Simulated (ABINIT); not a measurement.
ABINIT 10.0.3, DFT, PBE, plane waves, JTH v2.0 PBE PAW: wurtzite ZnO (Zn4O4), 8 atoms. Basis and mesh were picked for this test and aren't claimed converged.

| Property | Value |
|---|---|
| cell | 6.50, 3.25, 5.21 Å; 90, 90, 120° |
| task | scf |
| ecut | 22 Ha |
| pawecutdg | 44 Ha |
| nband | 40 |
| k mesh (ngkpt) | 6×6×6 |
| shiftk | 0×0×0 |
| nstep | 100 |
| tolvrs | 1e-09 |
| occopt | 7 |
| tsmear | 0.002 Ha |
| diemac | 12 |
| prtwf | 0 |
| prtden | 0 |
| paral_kgb | 1 |
| ranks over bands (npband) | 1 |
| ranks over FFT planes (npfft) | 1 |
| bands a rank in one block (bandpp) | 40 |
| wfoptalg | 114 |
| nline | 4 (default) |
| iscf | 17 (default) |
| npulayit | 7 (default) |
| diemix | 0.7 (default) |
| dielng | 1.07748 (default) |
| kptopt | 1 (default) |
| k-points after symmetry | 64 |
| bands | 40 |
| symmetry operations | 8 |

It runs on a single node (AMD EPYC (Zen 5), 96 cores on 1 socket, no SMT, 12 L3 cache groups; 94 cores' worth of CPU time may be used).

Times are wall-clock medians of two to five runs, from launch to exit, with nothing else on the machine. Unless noted, each process is bound to its own block of adjacent cores. The times hold for this build (conda-forge: MPICH, OpenBLAS, FFTW3, no OpenMP, no ScaLAPACK). Scratch files lie in a memory file system.

First run (32 ranks, np_spkpt = 32):

```
-<BEGIN_TIMER mpi_nprocs = 32, omp_nthreads = 1, mpi_rank = 0>
- cpu_time =           12.6, wall_time =           12.7
-
- routine                                    cpu     %          wall   %        number of calls
-                                                                                (-1=no count)
- vtorho(MPI)                               3.193   0.8         3.194   0.8             11
- fourwf%(pot)                              2.213   0.5         2.213   0.5            130
- nonlop(apply)                             1.846   0.5         1.846   0.5            130
- xc:pot/=fourdp                            0.845   0.2         0.845   0.2             12
- pspini                                    0.626   0.2         0.627   0.2              1
- mkrho/=                                   0.300   0.1         0.302   0.1             22
- pawdenpot                                 0.246   0.1         0.246   0.1             11
- fourdp                                    0.201   0.0         0.202   0.0            193
- ewald                                     0.135   0.0         0.135   0.0              1
- vtowfk(contrib)                           0.134   0.0         0.134   0.0             22
- stress                                    0.102   0.0         0.102   0.0              1
- ewald2 (+vdw_dftd)                        0.094   0.0         0.094   0.0              1
- pawinit                                   0.082   0.0         0.082   0.0              2
- pawmkrho                                  0.076   0.0         0.079   0.0             11
- getghc(/=fourXX,nonlop,fock_XX)           0.042   0.0         0.042   0.0             -1
- get_dtsets_pspheads                       0.023   0.0         0.024   0.0              1
- abinit(outvars)                           0.019   0.0         0.020   0.0              1
- pawdij/symdij                             0.014   0.0         0.016   0.0             11
- forces                                    0.014   0.0         0.014   0.0              1
- abinit(after driver)                      0.012   0.0         0.014   0.0              1
- newkpt(excl. rwwf   )                     0.011   0.0         0.011   0.0             -1
- symrhg(no FFT)                            0.011   0.0         0.011   0.0             11
- nhatgrid                                  0.009   0.0         0.009   0.0              2
- prep_bandfft_tabs                         0.005   0.0         0.005   0.0              4
- abinit(init,iofn1,herald)                 0.004   0.0         0.004   0.0              1
- setsym                                    0.003   0.0         0.003   0.0              1
- abinit(chkinp,chkvars)                    0.003   0.0         0.004   0.0              1
- vtorho:pawmkrhoij                         0.003   0.0         0.003   0.0             11
- pawmkrho:symrhoij                         0.003   0.0         0.005   0.0             11
- mkffnl                                    0.001   0.0         0.001   0.0              4
- vtowfk(ssdiag)                            0.001   0.0         0.001   0.0             -1
- kpgsph                                    0.001   0.0         0.001   0.0             66
- scfcv-scprqt                              0.001   0.0         0.001   0.0             11
- others (127)                              0.000   0.0         0.000   0.0             -1
-<END_TIMER>
[partitions, summed over ranks]
 Partitioning of scfcv_core
- scfcv_core                              380.131  93.9       380.167  93.9             32
- scfcv_core(before nstep loop)             0.085   0.0         0.085   0.0             32
- scfcv_core(setvtr)                        8.256   2.0         8.257   2.0            352
- scfcv_core(loop, PAW)                     2.187   0.5         2.190   0.5            352
- scfcv_core(vtorho(f))                   320.824  79.3       320.850  79.3            352
- scfcv_core(qui loop)                      0.131   0.0         0.132   0.0            352
- scfcv_core(mix den - newrho)              3.290   0.8         3.291   0.8            320
- scfcv_core(rhotov)                       35.184   8.7        35.185   8.7            320
- scfcv_core(just after scf)                0.319   0.1         0.320   0.1             32
- scfcv_core(afterscfloop)                  9.329   2.3         9.330   2.3             32
- scfcv_core(outscfcv)                      0.483   0.1         0.483   0.1             32
- subtotal                                380.131  93.9       380.167  93.9
 Partitioning of vtorho
- vtorho                                  320.821  79.3       320.848  79.3            352
- vtorho(bef. spin loop)                    0.279   0.1         0.280   0.1            352
- vtorho(bef. kpt  loop)                    1.467   0.4         1.468   0.4            352
- vtorho(bef. vtowfk)                       0.097   0.0         0.097   0.0            704
- vtowfk                                  296.816  73.3       296.830  73.3            704
- vtorho(MPI)                               8.205   2.0         8.207   2.0            352
- vtorho(newocc)                            0.191   0.0         0.192   0.0            352
- vtorho(mkrho 1)                          10.302   2.5        10.305   2.5            352
- vtorho(mkrho 2)                           3.397   0.8         3.402   0.8            352
- subtotal                                320.821  79.3       320.848  79.3
 Partitioning of vtowfk
- vtowfk                                  296.816  73.3       296.830  73.3            704
- vtowfk(2)                               290.081  71.7       290.096  71.7            -32
- prep_nonlop%vtowfk                        6.132   1.5         6.132   1.5            704
- vtowfk(3)                                 0.600   0.1         0.600   0.1            -32
- subtotal                                296.816  73.3       296.830  73.3
 Partitioning of getghc
- getghc                                  171.345  42.3       171.357  42.3           4160
- fourwf%getghc                            91.506  22.6        91.514  22.6           4160
- nonlop%getghc                            78.470  19.4        78.478  19.4           4160
- getghc(/=fourXX,nonlop,fock_XX)           1.368   0.3         1.365   0.3            -32
- subtotal                                171.345  42.3       171.357  42.3
```

Second run:

```
-<BEGIN_TIMER mpi_nprocs = 4, omp_nthreads = 1, mpi_rank = 0>
- cpu_time =          370.8, wall_time =           51.1
-
- routine                                    cpu     %          wall   %        number of calls
-                                                                                (-1=no count)
- fourwf%(pot)                            162.582  10.8        20.419  10.0           1040
- nonlop(apply)                           137.379   9.2        17.258   8.4           1040
- vtowfk(contrib)                           9.695   0.6         1.211   0.6            176
- vtorho(MPI)                               8.702   0.6         1.299   0.6             11
- mkrho/=                                   1.857   0.1         1.857   0.9             22
- getghc(/=fourXX,nonlop,fock_XX)           1.582   0.1         0.177   0.1             -1
- xc:pot/=fourdp                            0.767   0.1         0.767   0.4             12
- pspini                                    0.611   0.0         0.612   0.3              1
- get_dtsets_pspheads                       0.176   0.0         0.022   0.0              1
- fourdp                                    0.139   0.0         0.139   0.1            193
- abinit(outvars)                           0.137   0.0         0.017   0.0              1
- ewald                                     0.130   0.0         0.130   0.1              1
- stress                                    0.099   0.0         0.099   0.0              1
- ewald2 (+vdw_dftd)                        0.093   0.0         0.093   0.0              1
- pawinit                                   0.079   0.0         0.079   0.0              2
- prep_bandfft_tabs                         0.073   0.0         0.017   0.0             32
- vtowfk(ssdiag)                            0.056   0.0         0.007   0.0             -1
- pawdenpot                                 0.049   0.0         0.049   0.0             11
- pawmkrho                                  0.048   0.0         0.048   0.0             11
- abinit(init,iofn1,herald)                 0.039   0.0         0.004   0.0              1
- newkpt(excl. rwwf   )                     0.025   0.0         0.025   0.0             -1
- mkffnl                                    0.024   0.0         0.010   0.0             32
- abinit(chkinp,chkvars)                    0.022   0.0         0.003   0.0              1
- pawdij/symdij                             0.018   0.0         0.018   0.0             11
- vtorho:pawmkrhoij                         0.015   0.0         0.015   0.0             11
- kpgsph                                    0.015   0.0         0.001   0.0             80
- abinit(after driver)                      0.012   0.0         0.012   0.0              1
- forces                                    0.010   0.0         0.010   0.0              1
- nhatgrid                                  0.009   0.0         0.009   0.0              2
- symrhg(no FFT)                            0.009   0.0         0.009   0.0             11
- vtowfk  (1)                               0.008   0.0         0.000   0.0            176
- pawmkrho:symrhoij                         0.004   0.0         0.004   0.0             11
- setsym                                    0.003   0.0         0.003   0.0              1
- others (127)                              0.000   0.0         0.000   0.0             -1
-<END_TIMER>
[partitions, summed over ranks]
 Partitioning of scfcv_core
- scfcv_core                             1495.331  99.7       201.267  98.5              4
- scfcv_core(setvtr)                        0.894   0.1         0.894   0.4             44
- scfcv_core(loop, PAW)                     0.270   0.0         0.270   0.1             44
- scfcv_core(vtorho(f))                  1486.269  99.1       192.204  94.1             44
- scfcv_core(mix den - newrho)              0.134   0.0         0.134   0.1             40
- scfcv_core(rhotov)                        3.181   0.2         3.181   1.6             40
- scfcv_core(afterscfloop)                  4.504   0.3         4.504   2.2              4
- scfcv_core(outscfcv)                      0.061   0.0         0.061   0.0              4
- subtotal                               1495.331  99.7       201.267  98.5
 Partitioning of vtorho
- vtorho                                 1486.269  99.1       192.204  94.1             44
- vtorho(bef. kpt  loop)                    0.058   0.0         0.058   0.0             44
- vtorho(bef. vtowfk)                       0.406   0.0         0.055   0.0            704
- vtowfk                                 1446.095  96.4       182.064  89.1            704
- vtorho(MPI)                              15.853   1.1         2.193   1.1             44
- vtorho(mkrho 1)                          23.371   1.6         7.496   3.7             44
- vtorho(mkrho 2)                           0.298   0.0         0.298   0.1             44
- subtotal                               1486.269  99.1       192.204  94.1
 Partitioning of vtowfk
- vtowfk                                 1446.095  96.4       182.064  89.1            704
- vtowfk(2)                              1406.452  93.8       177.111  86.7             -4
- prep_nonlop%vtowfk                       38.621   2.6         4.835   2.4            704
- vtowfk(3)                                 0.985   0.1         0.116   0.1             -4
- subtotal                               1446.095  96.4       182.064  89.1
 Partitioning of getghc
- getghc                                 1222.988  81.5       154.117  75.4           4160
- fourwf%getghc                           659.416  44.0        83.105  40.7           4160
- nonlop%getghc                           557.835  37.2        70.327  34.4           4160
- getghc(/=fourXX,nonlop,fock_XX)           5.737   0.4         0.685   0.3             -4
- subtotal                               1222.988  81.5       154.117  75.4
```

Task: Read off the logs' headers and call counts which of these changes turns the first timing block into the second. The threads are OpenBLAS's, as this build has no OpenMP.
A. 4 ranks × 8 threads, np_spkpt = 4
B. 16 ranks × 2 threads, np_spkpt = 16
C. 8 ranks × 4 threads, np_spkpt = 8

Result: A, 4 ranks × 8 threads, np_spkpt = 4. The largest move is in solving the bands at each k-point (vtowfk): 9.3 s to 46 s. What the program resolved moves too: np_spkpt from 32 to 4. The other changes gave 18 s (16 ranks × 2 threads, np_spkpt = 16), 28 s (8 ranks × 4 threads, np_spkpt = 8), against 51 s here and 13 s at first.
